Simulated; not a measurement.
Cell of GaN-ML on WS2 (WS2 trigonal-prismatic (1H); facing Ga atop S, held by symmetry; GaN-ML a predicted or substrate-bound sheet, here free; layers strained to one cell), with its geometry taken from a PBE+D3(BJ) run:

```yaml
crystal:
  lattice:
    - [3.15936, 0.00000, 0.00000]
    - [-1.57968, 2.73608, 0.00000]
    - [0.00000, 0.00000, 24.49000]
  atoms:
    - { symbol: S, position: [0.66667, 0.33333, 0.37118] }
    - { symbol: W, position: [0.33333, 0.66667, 0.43555] }
    - { symbol: S, position: [0.66667, 0.33333, 0.49972] }
    - { symbol: Ga, position: [0.66667, 0.33333, 0.62614] }
    - { symbol: N, position: [0.00000, 0.00000, 0.62723] }
```

The numbers are results of PBE+D3(BJ) with spin-orbit coupling (plane waves to 420 eV, PAW), not measurements.  Its k-point mesh 12×12×1, Fermi–Dirac width 0.01 eV. A dipole correction is on.

**Question.** Give the plane-averaged electrostatic potential energy of an electron along the normal (the smooth PAW potential), about its mean over the cell, from 5 Å under the lowest atom to 5 Å over the highest.

**Answer.** 
```tsv
z (Å)	V (eV)
4.218	3.78
4.354	3.78
4.490	3.78
4.626	3.78
4.762	3.78
4.898	3.78
5.034	3.78
5.170	3.78
5.306	3.78
5.442	3.78
5.578	3.78
5.714	3.78
5.850	3.78
5.986	3.77
6.122	3.77
6.259	3.77
6.395	3.77
6.531	3.76
6.667	3.75
6.803	3.74
6.939	3.72
7.075	3.69
7.211	3.64
7.347	3.57
7.483	3.45
7.619	3.28
7.755	3.01
7.891	2.60
8.027	1.97
8.163	0.99
8.299	-0.60
8.435	-2.89
8.571	-5.41
8.708	-7.48
8.844	-8.83
8.980	-9.58
9.116	-9.96
9.252	-10.09
9.388	-9.95
9.524	-9.45
9.660	-8.76
9.796	-8.62
9.932	-9.74
10.068	-11.96
10.204	-14.59
10.340	-16.99
10.476	-18.76
10.612	-19.65
10.748	-19.56
10.884	-18.49
11.020	-16.58
11.157	-14.11
11.293	-11.53
11.429	-9.50
11.565	-8.68
11.701	-9.00
11.837	-9.68
11.973	-10.07
12.109	-10.13
12.245	-9.94
12.381	-9.48
12.517	-8.61
12.653	-7.10
12.789	-4.87
12.925	-2.34
13.061	-0.20
13.197	1.20
13.333	2.04
13.469	2.56
13.606	2.82
13.742	2.91
13.878	2.82
14.014	2.56
14.150	2.09
14.286	1.34
14.422	0.10
14.558	-1.72
14.694	-4.10
14.830	-7.03
14.966	-10.08
15.102	-12.74
15.238	-14.49
15.374	-14.97
15.510	-14.08
15.646	-11.97
15.782	-9.03
15.918	-5.80
16.055	-2.82
16.191	-0.55
16.327	1.01
16.463	2.01
16.599	2.66
16.735	3.09
16.871	3.38
17.007	3.57
17.143	3.70
17.279	3.79
17.415	3.85
17.551	3.89
17.687	3.92
17.823	3.94
17.959	3.95
18.095	3.96
18.231	3.96
18.367	3.97
18.504	3.97
18.640	3.97
18.776	3.97
18.912	3.97
19.048	3.98
19.184	3.98
19.320	3.98
19.456	3.98
19.592	3.98
19.728	3.98
19.864	3.98
20.000	3.98
20.136	3.98
20.272	3.98
```
